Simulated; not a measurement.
## Effect of uniaxial strain ε_zz = +3.00 % on BeSe

Base system: BeSe in the zinc blende structure (space group F-43m, No. 216; a = 5.178 Å). Axes: x, y, z lie along the cube axes.

Perturbation: uniaxial strain ε_zz = +3.00 %, all other strain components held at zero; the atoms relax in the strained cell.

Calculations: PBE, PAW, 420 eV (no SOC). Γ-centred 11×11×11 mesh, Fermi–Dirac width 0.05 eV.

* **Volume per atom**: 17.87 Å³ (base 17.35 Å³)
* **Space group**: I-4m2 (No. 119) (base F-43m (No. 216))
* **Shortest interatomic distance**: 2.265 Å (base 2.242 Å)
* **Energy relative to the base (free energy F)**: +6.0 meV/atom
* **Pressure (mean of the normal stresses, compression positive)**: -2.09 GPa (base 0.01 GPa)
* **Band gap**: 2.62 eV (base 2.67 eV)
* **Gap character**: indirect, Γ → X
* **Smallest direct gap**: 3.95 eV (base 4.22 eV)
* **Electron mass**: 0.91 mₑ along k, 0.28 mₑ across (at X) (base 0.90 mₑ along k, 0.27 mₑ across (at X))
* **Valence-band top at Γ (three highest levels, from the VBM)**: 0.00, 0.00, -0.16 eV (base 0.00, 0.00, 0.00 eV)
* **Valley order (the lowest conduction-band minima on the path, energy above the VBM, named in the base's zone)**: X along [010] 2.62 eV; X along [001] 2.81 eV; Γ 3.95 eV; L along [111] 4.08 eV (base X along ⟨100⟩ 2.67 eV; Γ 4.22 eV)
* **Stress (xx, yy, zz, yz, xz, xy; compression positive)**: (-1.30, -1.30, -3.68, 0.00, 0.00, 0.00) GPa

Effective masses come from finite differences of ±0.01 Å⁻¹. Along k means along the line from Γ to the band edge. No phonon test of stability was made. Labels are those of the standard path for the cell's own space group.
